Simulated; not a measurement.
Electronic density of states of amorphous carbon (C$_{80}$), density 2.09 g/cm³, on a 2×2×2 Γ-centred mesh with a Gaussian width of 0.1 eV; energies count from the Fermi level. Cell and mesh are small, so fine structure isn't converged. These are PBE, scalar-relativistic without spin-orbit coupling (plane waves to 420 eV, PAW) values and carry that method's errors. Sampling: a 2×2×2 Γ-centred mesh; Fermi-Dirac width 0.01 eV; collinear spin, started from moments on atoms (at the end a net moment of 0.6 μB, with unpaired spins of both signs, a broken-symmetry state; no other order was tried). In the spin-polarised cell the level spacing at the Fermi energy can part levels of unlike spin. The levels at the Fermi energy are partly filled. A closed spacing in one fast-quenched cell at PBE doesn't show the material to be a metal.

It comes from a melt-quench run on a machine-learned potential (CHGNet), relaxed afterwards by DFT. The hot cell started wider than the set density and was brought back towards it in steps. It is the lowest in DFT energy of 2 quenches. It is a model cell: composition and starting density were chosen by hand, and all elements were melted together. No dispersion term was used. A short ab initio anneal came between quench and relaxation. Its density started from a set value of 2.09 and ended at 2.09 g/cm³. The quench (nominally 4100 K/ps over its main leg) was far faster than any real one, so the model tends to hold more defects than a real film. Values belong to this one cell and scatter from quench to quench. The volume was held where the preparation left it and the shape relaxed, at a PBE pressure of -3.2 GPa (tension). Stress components on the final sampling reach 3.4 GPa. On a 2×2×2 Γ-centred mesh force components of up to 0.24 eV/Å stay, since the relaxation ran on one k-point at (1/4, 1/4, 1/4).

(E - EF (eV), states/(eV atom)): (-12.00, 0.14); (-11.90, 0.16); (-11.80, 0.15); (-11.70, 0.16); (-11.60, 0.16); (-11.50, 0.16); (-11.40, 0.16); (-11.30, 0.18); (-11.20, 0.20); (-11.10, 0.18); (-11.00, 0.18); (-10.90, 0.14); (-10.80, 0.17); (-10.70, 0.16); (-10.60, 0.17); (-10.50, 0.18); (-10.40, 0.18); (-10.30, 0.22); (-10.20, 0.23); (-10.10, 0.17); (-10.00, 0.14); (-9.90, 0.17); (-9.80, 0.23); (-9.70, 0.25); (-9.60, 0.24); (-9.50, 0.21); (-9.40, 0.22); (-9.30, 0.19); (-9.20, 0.16); (-9.10, 0.23); (-9.00, 0.30); (-8.90, 0.29); (-8.80, 0.26); (-8.70, 0.26); (-8.60, 0.27); (-8.50, 0.23); (-8.40, 0.24); (-8.30, 0.27); (-8.20, 0.29); (-8.10, 0.28); (-8.00, 0.28); (-7.90, 0.29); (-7.80, 0.27); (-7.70, 0.30); (-7.60, 0.31); (-7.50, 0.27); (-7.40, 0.24); (-7.30, 0.27); (-7.20, 0.30); (-7.10, 0.30); (-7.00, 0.28); (-6.90, 0.28); (-6.80, 0.30); (-6.70, 0.33); (-6.60, 0.34); (-6.50, 0.33); (-6.40, 0.35); (-6.30, 0.36); (-6.20, 0.34); (-6.10, 0.33); (-6.00, 0.33); (-5.90, 0.29); (-5.80, 0.28); (-5.70, 0.29); (-5.60, 0.32); (-5.50, 0.33); (-5.40, 0.33); (-5.30, 0.33); (-5.20, 0.35); (-5.10, 0.30); (-5.00, 0.25); (-4.90, 0.27); (-4.80, 0.30); (-4.70, 0.28); (-4.60, 0.25); (-4.50, 0.24); (-4.40, 0.27); (-4.30, 0.24); (-4.20, 0.20); (-4.10, 0.20); (-4.00, 0.24); (-3.90, 0.27); (-3.80, 0.26); (-3.70, 0.30); (-3.60, 0.28); (-3.50, 0.18); (-3.40, 0.16); (-3.30, 0.18); (-3.20, 0.24); (-3.10, 0.26); (-3.00, 0.28); (-2.90, 0.26); (-2.80, 0.24); (-2.70, 0.24); (-2.60, 0.23); (-2.50, 0.24); (-2.40, 0.23); (-2.30, 0.20); (-2.20, 0.22); (-2.10, 0.23); (-2.00, 0.22); (-1.90, 0.25); (-1.80, 0.26); (-1.70, 0.23); (-1.60, 0.20); (-1.50, 0.20); (-1.40, 0.17); (-1.30, 0.17); (-1.20, 0.18); (-1.10, 0.21); (-1.00, 0.24); (-0.90, 0.14); (-0.80, 0.11); (-0.70, 0.16); (-0.60, 0.19); (-0.50, 0.21); (-0.40, 0.18); (-0.30, 0.16); (-0.20, 0.14); (-0.10, 0.11); (0.00, 0.12); (0.10, 0.14); (0.20, 0.16); (0.30, 0.17); (0.40, 0.16); (0.50, 0.14); (0.60, 0.13); (0.70, 0.12); (0.80, 0.13); (0.90, 0.14); (1.00, 0.16); (1.10, 0.16); (1.20, 0.15); (1.30, 0.18); (1.40, 0.20); (1.50, 0.13); (1.60, 0.11); (1.70, 0.14); (1.80, 0.20); (1.90, 0.22); (2.00, 0.22); (2.10, 0.19); (2.20, 0.17); (2.30, 0.14); (2.40, 0.12); (2.50, 0.15); (2.60, 0.17); (2.70, 0.18); (2.80, 0.19); (2.90, 0.20); (3.00, 0.19); (3.10, 0.20); (3.20, 0.24); (3.30, 0.21); (3.40, 0.18); (3.50, 0.21); (3.60, 0.22); (3.70, 0.23); (3.80, 0.18)
